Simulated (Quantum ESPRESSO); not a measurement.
# Several settings converged on WS2 (P3m1, 6 atoms in the cell)

```
CELL_PARAMETERS angstrom
      1.57028    -2.71980     0.00000
      1.57028     2.71980     0.00000
      0.00000     0.00000    12.28304
ATOMIC_POSITIONS crystal
  W  0.33333 0.66667 0.25407
  W  0.66667 0.33333 0.75000
  S  0.33333 0.66667 0.87800
  S  0.66667 0.33333 0.37800
  S  0.66667 0.33333 0.12200
  S  0.33333 0.66667 0.62200
```

Base method: PBE, SSSP 1.1.2 efficiency (PBE) pseudopotentials (plane waves; Quantum ESPRESSO).

Base settings: ecutwfc = 40 Ry; ecutrho = 320 Ry; occupations = smearing; smearing = fd; degauss = 0.0036749 Ry; potentials = {W: W_pbe_v1.2.uspp.F.UPF, S: s_pbe_v1.4.uspp.F.UPF}; K_POINTS = automatic 4 4 1 0 0 0; conv_thr = 1e-10 Ry; mixing_beta = 0.5.

The count of work is k-points × plane waves × bands × iterations; it is no time. Core times come from one kind of shared machine, to one figure; runs under 30 s give none.

**The k-point mesh**

The second cell is the first with its lattice scaled by 0.98.

Only quantities that move along the ladder and can be compared are tabulated.

```csv
K_POINTS,free energy less the last step's (meV/atom),energy of the compressed cell less the first (meV/atom),pressure (GPa),largest difference of a force vector from the last step's (eV/Å),count of work / last,core time / last (rough)
automatic 2 2 1 0 0 0,345.82,98.57,8.08,0.545,0.017,0.2
automatic 4 4 1 0 0 0,-12.22,75.88,4.72,0.102,0.030,0.2
automatic 5 5 1 0 0 0,5.68,78.57,5.12,0.032,0.036,0.1
automatic 6 6 2 0 0 0,0.64,77.51,4.97,0.005,0.11,0.2
automatic 8 8 2 0 0 0,0.11,77.50,4.97,0.000,0.16,0.2
automatic 10 10 3 0 0 0,0.00,77.48,4.96,0.000,0.27,0.3
automatic 13 13 3 0 0 0,-0.02,77.49,4.96,0.000,0.43,0.4
automatic 16 16 4 0 0 0,-0.02,77.52,4.96,0.000,0.84,0.6
automatic 17 17 4 0 0 0,0.00,77.48,4.96,0.000,1.0,1
```

Coarsest K_POINTS that holds the forces within 0.02 eV/Å of the last step, with all finer ones: automatic 6 6 2 0 0 0, at 0.11 of the last step's count of work and about 0.2 of the last step's time; the step before is off by 0.032 eV/Å.

Coarsest K_POINTS that holds the free energy within 2 meV/atom of the last step, with all finer ones: automatic 6 6 2 0 0 0, at 0.11 of the last step's count of work and about 0.2 of the last step's time; the step before is off by 5.7 meV/atom.

Coarsest K_POINTS that holds the energy of the compressed cell less the first within 0.5 meV/atom of the last step, with all finer ones: automatic 6 6 2 0 0 0, at 0.11 of the last step's count of work and about 0.2 of the last step's time; the step before is off by 1.1 meV/atom.

**The width of Fermi-Dirac smearing**

The mesh stays at the base's, so the ladder's end is converged at best in this setting alone.

WS2 is a semiconductor: once the width is well below the gap, the occupations hardly change and the energies settle.

Only energies and times are tabulated.

| degauss | free energy less the last step's (meV/atom) | energy extrapolated to zero width less the last step's (meV/atom) | core time / last (rough) |
|---|---|---|---|
| 0.073499 Ry | -446.94 | 189.08 | 1 |
| 0.036749 Ry | -43.08 | 40.93 | 1 |
| 0.0147 Ry | -0.96 | 1.23 | 1 |
| 0.0073499 Ry | -0.02 | 0.05 | 0.6 |
| 0.00147 Ry | 0.00 | 0.00 | 1 |

Widest degauss that holds the energy extrapolated to zero width within 0.5 meV/atom of the last step, with all finer ones: 0.0073499 Ry; the step before is off by 1.2 meV/atom.

Widest degauss that holds the free energy within 5 meV/atom of the last step, with all finer ones: 0.0147 Ry; the step before is off by 43 meV/atom.

On the base run: the starting cell has typed, rounded lattice constants, without a prior relaxation at this level. Its lattice was rescaled by up to half a per cent. One atom was moved a little off its site on purpose. Spin polarisation is off. In the base run, with a pressure of about 5 GPa the cell is away from its equilibrium volume at this level. In the base run, forces exceed 1 eV/Å.
